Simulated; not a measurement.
Structure of amorphous gallium oxide (Ga28O42) (periodic cell): The frame is taken from the quench, at a set temperature of 300 K (mean kinetic temperature of the stretch 313 K), run with the CHGNet potential and a short-range wall. O atoms were pushed apart under 1.9 Å during the dynamics, to hinder bonds among them. The volume is set by the preparation, not predicted. It is a model cell: composition and starting density were chosen by hand, and all elements were melted together. The stretch lasted under a few ps.

```xyz
70
Lattice="9.7310 0.0000 0.0000 0.0000 9.7310 0.0000 0.0000 0.0000 9.7310" Properties=species:S:1:pos:R:3 pbc="T T T"
Ga     8.1823     9.3117     2.2000
Ga     8.1702     6.4925     2.8885
Ga     5.7586     5.2434     8.4973
Ga     0.9069     2.6294     6.2501
Ga     8.0858     1.6867     8.5428
Ga     5.8408     1.1084     2.6758
Ga     3.1531     6.4578     5.5400
Ga     9.0921     4.3107     8.2483
Ga     0.0944     7.3894     0.3422
Ga     2.9120     4.0847     8.3692
Ga     5.8135     1.2242     6.1108
Ga     4.4114     3.4612     4.6220
Ga     7.8322     7.1111     7.6165
Ga     7.5535     3.9057     1.4272
Ga     0.9097     1.4888     2.8991
Ga     4.6767     1.2611     9.3221
Ga     4.7212     8.4226     7.3278
Ga     6.4554     5.4047     5.4522
Ga     4.9617     5.3569     1.7469
Ga     1.4166     8.0600     3.4814
Ga     2.7516     0.5722     5.3676
Ga     0.9164     4.4648     3.2828
Ga     2.7249     7.0720     0.3375
Ga     7.9556     2.5473     4.4288
Ga     0.4374     9.0661     7.5536
Ga     5.7504     8.2829     0.4385
Ga     7.6772     8.6621     5.1321
Ga     3.2758     3.0383     1.4135
O      0.1297     2.7998     4.3733
O      8.2122     7.6089     1.3109
O      1.5539     3.0725     2.2631
O      2.7111     8.0908     4.8887
O      6.5394     0.1009     1.0215
O      6.6404     5.3001     2.4484
O      8.4085     3.2663     9.6047
O      4.3714     9.1431     9.0830
O      9.1673     6.1086     8.7564
O      2.8837     5.2010     0.1567
O      4.5718     1.6864     1.3960
O      6.4891     8.3277     6.6887
O      3.6304     6.9428     7.2669
O      4.8425     1.6839     4.2651
O      2.7128     2.6531     5.2809
O      1.5218     8.1064     8.9511
O      9.0686     8.0428     6.4369
O      4.4984     4.4002     7.5170
O      8.8985     0.0814     8.7525
O      4.5678     5.3492     5.0662
O      7.2364     2.3737     2.6658
O      1.2538     4.0067     7.5547
O      8.8847     2.7908     7.0989
O      4.4786     7.1057     1.3054
O      3.1231     2.4532     9.2685
O      6.7230     9.2138     3.3888
O      7.1475     5.2909     7.2089
O      7.5035     0.9151     5.4644
O      4.3183     0.1996     6.2923
O      6.4965     3.5930     5.1315
O      1.4193     7.2969     1.6855
O      1.2873     0.6266     6.6025
O      4.0293     4.1614     2.7581
O      5.9489     4.2878     0.2842
O      9.2816     8.1634     3.6573
O      1.9706     0.2518     3.6075
O      1.5207     5.8299     4.3513
O      6.2020     1.6215     8.0254
O      7.3408     6.7849     4.5665
O      6.4319     6.9416     9.0747
O      9.1356     4.9022     2.3457
O      9.6055     0.7174     1.7432
```

Computed with PBE, scalar-relativistic without spin-orbit coupling (plane waves to 420 eV, PAW). Sampling: the zone centre alone; Fermi-Dirac width 0.02 eV; no spin polarisation.

What static pressure (without the ions' kinetic part) does the frame have on this sampling and cutoff?

-2.21 GPa

Predict the force on each atom.


| atom | Fx | Fy | Fz |
|---|---|---|---|
| Ga1 | 0.77 | 0.55 | -0.65 |
| Ga2 | -0.41 | -0.34 | 0.33 |
| Ga3 | -0.65 | -0.22 | -0.32 |
| Ga4 | 0.71 | -0.19 | 0.31 |
| Ga5 | -0.26 | -0.35 | -0.68 |
| Ga6 | -0.27 | -0.58 | 0.24 |
| Ga7 | -0.74 | -0.45 | -0.42 |
| Ga8 | 1.24 | 0.43 | -0.90 |
| Ga9 | -0.75 | 0.05 | -0.30 |
| Ga10 | 0.50 | 0.71 | -0.35 |
| Ga11 | 0.50 | 0.67 | 0.01 |
| Ga12 | -0.71 | 0.85 | -0.53 |
| Ga13 | -0.55 | 0.24 | 0.30 |
| Ga14 | -0.69 | 0.17 | 0.73 |
| Ga15 | -0.29 | 0.68 | 0.64 |
| Ga16 | 0.59 | 0.62 | -0.80 |
| Ga17 | -0.45 | -0.77 | -0.12 |
| Ga18 | -0.58 | 0.26 | -0.58 |
| Ga19 | 0.80 | 0.06 | -0.83 |
| Ga20 | 0.22 | -0.43 | 1.01 |
| Ga21 | -0.05 | -0.16 | -1.25 |
| Ga22 | 0.51 | 0.63 | 1.11 |
| Ga23 | 1.28 | -0.49 | -0.26 |
| Ga24 | -1.08 | -0.32 | 0.63 |
| Ga25 | -0.28 | 0.36 | 1.00 |
| Ga26 | -0.02 | -0.44 | 0.26 |
| Ga27 | 0.00 | -0.22 | -0.64 |
| Ga28 | -0.55 | 0.33 | -0.10 |
| O29 | -1.01 | -0.21 | 0.41 |
| O30 | 0.46 | 0.00 | -0.29 |
| O31 | 1.48 | -0.06 | -1.31 |
| O32 | -0.35 | 0.55 | -0.54 |
| O33 | 0.36 | -0.08 | -0.47 |
| O34 | 1.32 | 0.49 | 0.68 |
| O35 | 0.03 | -0.63 | 0.57 |
| O36 | 0.47 | -0.09 | -0.16 |
| O37 | -0.05 | 0.65 | 0.07 |
| O38 | 0.00 | 0.01 | 0.44 |
| O39 | -0.11 | -0.30 | 0.82 |
| O40 | 0.05 | -0.46 | 0.24 |
| O41 | 0.35 | 0.66 | 0.31 |
| O42 | 0.96 | -0.68 | 0.21 |
| O43 | -0.66 | -0.72 | 0.81 |
| O44 | -1.25 | -0.11 | -0.03 |
| O45 | -0.17 | -0.53 | 0.82 |
| O46 | -0.46 | -0.65 | 0.00 |
| O47 | 0.35 | -0.53 | -0.47 |
| O48 | 0.43 | -0.25 | -0.53 |
| O49 | 1.02 | 0.82 | -0.20 |
| O50 | -0.13 | 0.27 | -0.09 |
| O51 | -0.53 | -0.28 | -0.19 |
| O52 | -0.69 | 0.69 | -0.36 |
| O53 | 0.28 | -0.37 | 0.56 |
| O54 | 0.35 | 0.13 | 0.91 |
| O55 | 1.12 | 0.86 | -0.37 |
| O56 | 0.87 | 0.57 | -0.43 |
| O57 | -0.42 | -0.09 | 0.69 |
| O58 | 0.57 | -0.78 | -0.34 |
| O59 | 0.37 | 0.01 | 0.56 |
| O60 | 0.61 | 1.50 | -0.83 |
| O61 | -0.61 | -0.64 | -0.32 |
| O62 | -0.74 | -0.43 | 1.38 |
| O63 | -0.60 | 0.26 | -0.28 |
| O64 | 0.60 | -0.03 | 0.51 |
| O65 | 0.43 | -0.34 | -0.07 |
| O66 | -0.82 | -0.24 | 0.14 |
| O67 | -0.13 | -0.71 | 0.54 |
| O68 | -0.04 | 0.73 | -0.75 |
| O69 | -0.52 | 0.48 | -0.01 |
| O70 | -1.98 | -1.11 | -0.51 |
(forces in eV/Å)
